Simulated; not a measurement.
## GaSb: x(Co) = 0.25, 8 atoms, Pmm2

The reference is GaSb in the zinc blende structure (space group F-43m, No. 216; a = 6.2141 Å).

The other end (x = 1) is GaCo in the zinc blende structure (space group F-43m, No. 216; non-magnetic; a hypothetical phase, not in the database extracts checked): 18.94 Å³/atom, gap zero; this end may not be an ambient phase.

Modification: Co replaces 25.0 % of the Sb, ordered in a cell of 8 atoms (starting symmetry Pmm2) and fully relaxed.

All numbers come from PBE/PAW, no spin-orbit coupling, earlier PAW set. Γ-centred 11×6×8 mesh, Fermi–Dirac width 0.05 eV, for the changed cell.

| quantity | base | changed | shift |
|---|---|---|---|
| density | 5.30 g/cm³ | 5.40 g/cm³ | +0.10 g/cm³ |
| shortest interatomic distance | 5.085 bohr | 4.409 bohr | -0.6754 bohr |
| band gap | zero | zero | – |
| magnetic state | not spin-polarised | ferromagnetic | – |
| largest site moment | 0.00 μB | 0.49 μB | +0.49 μB |
| mixing energy (to 0.01 eV only: unlike meshes or grids) (against an end that may be hypothetical) | – | +0.07 eV/atom | – |
| deviation of the volume from the linear (Vegard-type) interpolation | – | -0.8 % | – |
| mean first-shell distances | – | Sb–Ga 2.701 Å (end compound 2.691 Å), Co–Ga 2.349 Å (end compound 2.308 Å) | – |

Final structure:

```
CELL_PARAMETERS angstrom
      4.32128     0.00000     0.00000
      0.00000     8.50661     0.00000
      0.00000     0.00000     5.88070
ATOMIC_POSITIONS crystal
  Co 0.50000 0.00000 0.76657
  Sb 0.00000 0.76773 0.24703
  Sb 0.50000 0.50000 0.74596
  Sb 0.00000 0.23227 0.24703
  Ga 0.00000 0.00000 0.93006
  Ga 0.50000 0.78341 0.52309
  Ga 0.00000 0.50000 0.01716
  Ga 0.50000 0.21659 0.52309
```

Cost of the whole job for the changed cell (relaxation, final SCF and bands): around 40 core-minutes (rough).

The magnetic state is the one reached from the starting moments; the real material's order can differ, and small cells can't hold many antiferromagnetic ones. Each cell is one ordered arrangement of few atoms, which overstates ordering effects compared with a random alloy. Spin-orbit coupling, missing from the scalar runs, can matter with Sb. No phonon test of stability was made. Starting moments died away, wholly or in part, for Sb → Co; another magnetic solution may exist. Spin-polarised in the final run: Ga4CoSb3; the other runs are not. The zero or small gap of GaSb can change with the level of theory.
